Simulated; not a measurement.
# MoP, response to strain

The parent structure is MoP (space group P-6m2, No. 187; a = 3.241 Å, c = 3.195 Å). Axes: x lies along a and z along c of the hexagonal cell.

Strains are applied to the cell and any free atomic positions relax; under biaxial strain the out-of-plane vector relaxes too; under stress the whole cell relaxes.

Calculations: Kohn–Sham DFT with the PBE functional, run with PAW and 420 eV plane waves, no SOC.

Notes on the quantities. energy relative to the base: free energy F; pressure: mean of the normal stresses, compression positive.

| case | energy relative to the base | shortest interatomic distance | space group | pressure |
|---|---|---|---|---|
| base | 0 meV/atom | 2.460 Å | P-6m2 (No. 187) | 0.0 GPa |
| biaxial strain −1.94 %, plane normal [001], relaxed out of plane | – | [?] | P-6m2 (No. 187) | 5.1 GPa |
| isotropic strain +5.35 % | +0.217 eV/atom | 2.592 Å | P-6m2 (No. 187) | -24.5 GPa |
| uniaxial strain ε_xx = −0.93 % | +1.4 meV/atom | 2.452 Å | Amm2 (No. 38) | [?] |
| uniaxial stress, 1 GPa tension along z | +0.1 meV/atom | 2.462 Å | P-6m2 (No. 187) | – |
| tensor shear ε_xz = −1.33 % | +5.4 meV/atom | 2.433 Å | C2 (No. 5) | 0.2 GPa |

**Question.** What belongs in the blanks?

**Answer.** 
- biaxial strain −1.94 %, plane normal [001], relaxed out of plane, shortest interatomic distance: 2.446 Å
- uniaxial strain ε_xx = −0.93 %, pressure: 1.9 GPa

Without a gap, meshes like the base's 16×16×15 leave anisotropic stresses uncertain by several tenths of a GPa, and small strain energies with them. Beyond what the load breaks, stability against distortions was not tested. All final runs are without spin polarisation. An odd electron count without spin: MoP.
